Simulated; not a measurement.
We look at the energy of one form of TiO2 over another. The value is E(A) − E(B), in meV per atom.

A: TiO2 (Pbcn), 12 atoms in the cell; spin state with PBE: run without spin.
```yaml
crystal:
  lattice:
    - [-4.57919, 0.00000, 0.00000]
    - [0.00000, 0.00000, -4.92335]
    - [0.00000, -5.57352, 0.00000]
  atoms:
    - { symbol: Ti, position: [0.50000, 0.25000, 0.32257] }
    - { symbol: Ti, position: [0.50000, 0.75000, 0.67743] }
    - { symbol: Ti, position: [0.00000, 0.75000, 0.17743] }
    - { symbol: Ti, position: [0.00000, 0.25000, 0.82257] }
    - { symbol: O, position: [0.27112, 0.91904, 0.38049] }
    - { symbol: O, position: [0.72888, 0.08096, 0.61951] }
    - { symbol: O, position: [0.22888, 0.41904, 0.11951] }
    - { symbol: O, position: [0.77112, 0.58096, 0.88049] }
    - { symbol: O, position: [0.77112, 0.08096, 0.11951] }
    - { symbol: O, position: [0.22888, 0.91904, 0.88049] }
    - { symbol: O, position: [0.72888, 0.58096, 0.38049] }
    - { symbol: O, position: [0.27112, 0.41904, 0.61951] }
```

B: TiO2 (rutile, P4₂/mnm), 6 atoms in the cell; spin state with PBE: run without spin. Conventional cell: a = b = 4.643 Å, c = 2.964 Å, α = β = γ = 90.00°.

Setting: static, neutral cells (PAW) whose structures rest at the PBE level. The program runs with its default PAW set. Other levels take these structures. HSE06 runs on coarser k-point meshes, mended by the PBE difference between the two meshes. The lattices are those relaxed with PBE, so at other levels the solids can be strained, which adds to the spread. A dispersion term (D3(BJ), or D4 for r2SCAN) was computed beside these levels and is taken off wherever the name lacks it.

Levels: PBE, RPBE, r2SCAN, r2SCAN+D4, HSE06, HSE06+D3(BJ).

Task: Say for each level which of the two is the more stable.

Result: TiO2 (Pbcn) (A): PBE (-5), RPBE (-3), r2SCAN (-7), r2SCAN+D4 (-8), HSE06+D3(BJ) (-5); too close to call: HSE06 (-1) (values in meV/atom; within 2 meV/atom of zero counts as too close to call). The levels shown span 7 meV/atom, from r2SCAN+D4 (-8) to HSE06 (-1).
